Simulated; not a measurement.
CsCl-type TiCo was calculated with BLYP (PAW).

Total energies, extrapolated to zero smearing (they compare only within this program, potentials and cutoff):

Magnetic elements are taken in their magnetic phases.

| system | energy (eV/atom) |
|---|---|
| CsCl-type TiCo, relaxed | -3820.4792 |
| hcp Ti | -2505.8954 |
| hcp Co | -5134.2624 |

### Question
Work out the enthalpy of formation per atom.

### Answer
ΔH_f ≈ ΔE = -3820.4792 − [1 × (-2505.8954) + 1 × (-5134.2624)]/2 = -0.400 eV/atom (0 K, no vibrations). The reference value is -0.428 ± 0.009 eV/atom (measured, 298 K, copied from a table, unchecked, no zero-point or thermal correction; as tabulated in Wang et al. (2021), doi:10.1038/s41598-021-94550-5), a difference of +0.028 eV/atom.

The PAW data were made under PBE.
